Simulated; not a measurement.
A structure of ceria (1 1 1) on silicon (1 1 1) (film strained to the substrate, faces as cut) off equilibrium:

```yaml
crystal:
  lattice:
    - [3.86787, 0.00000, 0.04071]
    - [1.93394, 3.34968, -0.10166]
    - [-0.51719, -0.72206, 28.85919]
  atoms:
    - { symbol: Si, position: [0.30924, 0.81417, 0.06594] }
    - { symbol: Si, position: [0.99619, 0.46431, 0.03703] }
    - { symbol: Si, position: [0.59999, 0.19590, 0.17523] }
    - { symbol: Si, position: [0.27389, 0.84812, 0.14780] }
    - { symbol: Si, position: [0.90242, 0.59116, 0.28474] }
    - { symbol: Si, position: [0.57607, 0.24167, 0.25731] }
    - { symbol: Si, position: [0.20364, 0.00341, 0.39455] }
    - { symbol: Si, position: [0.87770, 0.65143, 0.36696] }
    - { symbol: Si, position: [0.49493, 0.46566, 0.50561] }
    - { symbol: Si, position: [0.16736, 0.10277, 0.47670] }
    - { symbol: Ce, position: [0.80834, 0.89497, 0.60858] }
    - { symbol: Ce, position: [0.11785, 0.28925, 0.71723] }
    - { symbol: Ce, position: [0.42722, 0.68196, 0.82606] }
    - { symbol: Ce, position: [0.73631, 0.07107, 0.93454] }
    - { symbol: O, position: [0.48713, 0.52354, 0.56604] }
    - { symbol: O, position: [0.13713, 0.23751, 0.62997] }
    - { symbol: O, position: [0.79099, 0.93907, 0.68697] }
    - { symbol: O, position: [0.44562, 0.63727, 0.74362] }
    - { symbol: O, position: [0.09988, 0.33455, 0.79950] }
    - { symbol: O, position: [0.75392, 0.03120, 0.85613] }
    - { symbol: O, position: [0.40539, 0.72695, 0.91306] }
    - { symbol: O, position: [0.04803, 0.42322, 0.97665] }
```

Level of theory: PBE (plane waves to 420 eV, PAW). No spin–orbit coupling; the runs are not spin-polarised; cerium has no Hubbard term. Its k-point mesh 7×7×1, Fermi–Dirac width 0.05 eV.

Question: What forces act on the atoms (eV/Å, in the order given), and what is the pressure?

Answer: 
```json
[
 {"atom": "Si1", "Fx": "0.389", "Fy": "-0.027", "Fz": "-0.425"},
 {"atom": "Si2", "Fx": "-0.165", "Fy": "-0.071", "Fz": "-0.588"},
 {"atom": "Si3", "Fx": "0.021", "Fy": "0.029", "Fz": "-0.158"},
 {"atom": "Si4", "Fx": "0.047", "Fy": "0.012", "Fz": "0.177"},
 {"atom": "Si5", "Fx": "0.025", "Fy": "0.035", "Fz": "-0.083"},
 {"atom": "Si6", "Fx": "0.017", "Fy": "0.044", "Fz": "0.116"},
 {"atom": "Si7", "Fx": "0.035", "Fy": "0.037", "Fz": "-0.109"},
 {"atom": "Si8", "Fx": "-0.002", "Fy": "0.064", "Fz": "0.146"},
 {"atom": "Si9", "Fx": "-0.092", "Fy": "-0.183", "Fz": "0.634"},
 {"atom": "Si10", "Fx": "0.189", "Fy": "0.279", "Fz": "0.314"},
 {"atom": "Ce11", "Fx": "-0.041", "Fy": "-0.076", "Fz": "0.536"},
 {"atom": "Ce12", "Fx": "-0.008", "Fy": "-0.007", "Fz": "0.188"},
 {"atom": "Ce13", "Fx": "-0.012", "Fy": "-0.018", "Fz": "-0.235"},
 {"atom": "Ce14", "Fx": "-0.103", "Fy": "-0.033", "Fz": "-0.558"},
 {"atom": "O15", "Fx": "-0.075", "Fy": "-0.135", "Fz": "-1.227"},
 {"atom": "O16", "Fx": "0.001", "Fy": "-0.028", "Fz": "-0.228"},
 {"atom": "O17", "Fx": "0.000", "Fy": "-0.024", "Fz": "-0.319"},
 {"atom": "O18", "Fx": "-0.011", "Fy": "-0.005", "Fz": "0.061"},
 {"atom": "O19", "Fx": "-0.010", "Fy": "-0.013", "Fz": "-0.042"},
 {"atom": "O20", "Fx": "-0.020", "Fy": "0.003", "Fz": "0.331"},
 {"atom": "O21", "Fx": "-0.042", "Fy": "-0.008", "Fz": "0.224"},
 {"atom": "O22", "Fx": "-0.139", "Fy": "0.126", "Fz": "1.245"}
]
```

Pressure: -0.45 GPa.
